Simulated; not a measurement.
The parent structure is Si in the diamond structure (space group Fd-3m, No. 227; a = 5.470 Å). Axes: x, y, z lie along the cube axes.

The values are results of PBE, scalar-relativistic without spin-orbit coupling, not measurements.

For the base:

| Property | Result |
|---|---|
| Valence-band top at Γ | 0.00, 0.00, 0.00 eV |

It is then changed as follows: a pure shear with ε_xy = ε_yx = 0.0171, atoms relaxed at fixed cell.

### Question
What does the calculation give for the valence-band top at Γ, energy relative to the base and stress after the change?

### Answer
The valence-band top at Γ (three highest levels, from the VBM) changes from 0.00, 0.00, 0.00 eV to 0.00, -0.16, -0.30 eV; the energy increases by 5.5 meV/atom; the stress (xx, yy, zz, yz, xz, xy; compression positive) is (0.05, 0.05, -0.03, 0.00, 0.00, -2.54) GPa.

The levels and masses belong to the bands next to the band gap. The cells carry an imposed strain or load. No phonon test of stability was made.
